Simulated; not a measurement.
Starting structure for a constructed model of the (111)A surface of zinc-blende InSb, In-terminated, In trimer, 2x2 (bottom of the slab: 3 H on 4 bottom sites).

```yaml
crystal:
  lattice:
    - [9.38685, 0.00000, 0.00000]
    - [-4.69342, 8.12925, 0.00000]
    - [0.00000, 0.00000, 33.00000]
  atoms:
    - { symbol: Sb, position: [0.00000, 0.00000, 0.29622] }
    - { symbol: Sb, position: [0.50000, 0.00000, 0.29622] }
    - { symbol: Sb, position: [0.00000, 0.50000, 0.29622] }
    - { symbol: Sb, position: [0.50000, 0.50000, 0.29622] }
    - { symbol: In, position: [0.33333, 0.16667, 0.32525] }
    - { symbol: In, position: [0.83333, 0.16667, 0.32525] }
    - { symbol: In, position: [0.33333, 0.66667, 0.32525] }
    - { symbol: In, position: [0.83333, 0.66667, 0.32525] }
    - { symbol: Sb, position: [0.33333, 0.16667, 0.41235] }
    - { symbol: Sb, position: [0.83333, 0.16667, 0.41235] }
    - { symbol: Sb, position: [0.33333, 0.66667, 0.41235] }
    - { symbol: Sb, position: [0.83333, 0.66667, 0.41235] }
    - { symbol: In, position: [0.16667, 0.33333, 0.44138] }
    - { symbol: In, position: [0.66667, 0.33333, 0.44138] }
    - { symbol: In, position: [0.16667, 0.83333, 0.44138] }
    - { symbol: In, position: [0.66667, 0.83333, 0.44138] }
    - { symbol: Sb, position: [0.16667, 0.33333, 0.52847] }
    - { symbol: Sb, position: [0.66667, 0.33333, 0.52847] }
    - { symbol: Sb, position: [0.16667, 0.83333, 0.52847] }
    - { symbol: Sb, position: [0.66667, 0.83333, 0.52847] }
    - { symbol: In, position: [0.00000, 0.00000, 0.55751] }
    - { symbol: In, position: [0.50000, 0.00000, 0.55751] }
    - { symbol: In, position: [0.00000, 0.50000, 0.55751] }
    - { symbol: In, position: [0.50000, 0.50000, 0.55751] }
    - { symbol: Sb, position: [0.00000, 0.00000, 0.64460] }
    - { symbol: Sb, position: [0.50000, 0.00000, 0.64460] }
    - { symbol: Sb, position: [0.00000, 0.50000, 0.64460] }
    - { symbol: Sb, position: [0.50000, 0.50000, 0.64460] }
    - { symbol: In, position: [0.33333, 0.16667, 0.67363] }
    - { symbol: In, position: [0.83333, 0.16667, 0.67363] }
    - { symbol: In, position: [0.33333, 0.66667, 0.67363] }
    - { symbol: In, position: [0.83333, 0.66667, 0.67363] }
    - { symbol: H, position: [0.00000, 0.00000, 0.24289] }
    - { symbol: H, position: [0.50000, 0.00000, 0.24289] }
    - { symbol: H, position: [0.00000, 0.50000, 0.24289] }
    - { symbol: In, position: [0.39915, 0.10085, 0.75711] }
    - { symbol: In, position: [0.39915, 0.79830, 0.75711] }
    - { symbol: In, position: [0.70170, 0.10085, 0.75711] }
```

These are PBE (plane waves to 420 eV, PAW) values and carry that method's errors.

Set-up: 38 atoms, 17.0 Å thick at the start with caps and adatoms; mesh 3x3x1; 0.025 eV smearing; dipole correction on; 8 atoms held, the rest relaxed; start symmetry kept, larger cells not searched; no spin, no spin-orbit, no U. Held atoms (counted from 1): 9, 10, 11, 12, 13, 14, 15, 16.

**Question.** Which atoms move most when this structure relaxes, how far, and what energy is gained?

**Answer.** the energy falls by 1.92 eV; 2 In–In bonds formed; like top atoms buckled by 1.3 Å. It is one candidate, not shown to be the stable structure of the face. Moves over a fifth of the largest (Å, atoms counted from 1):

| atom | Δx | Δy | Δz |
|---|---|---|---|
| In38 | 0.73 | 0.42 | 0.90 |
| In36 | 0.86 | 0.68 | -0.41 |
| In37 | 1.02 | 0.41 | -0.41 |
| In32 | 0.06 | 0.04 | -0.63 |
| In30 | -0.20 | -0.12 | 0.43 |
| Sb4 | 0.00 | 0.00 | -0.46 |
| H34 | 0.02 | 0.01 | 0.29 |
| H33 | -0.02 | 0.01 | 0.28 |
| H35 | 0.00 | -0.03 | 0.28 |
| Sb2 | -0.04 | -0.02 | 0.25 |
| In8 | -0.21 | -0.12 | 0.01 |

Path of the relaxation:

| step | E − E_final (eV) |
|---|---|
| 1 | 1.918 |
| 3 | 1.013 |
| 6 | 0.848 |
| 8 | 0.781 |
| 10 | 0.477 |
| 12 | 0.123 |
| 15 | 0.004 |
| 17 | 0.000 |
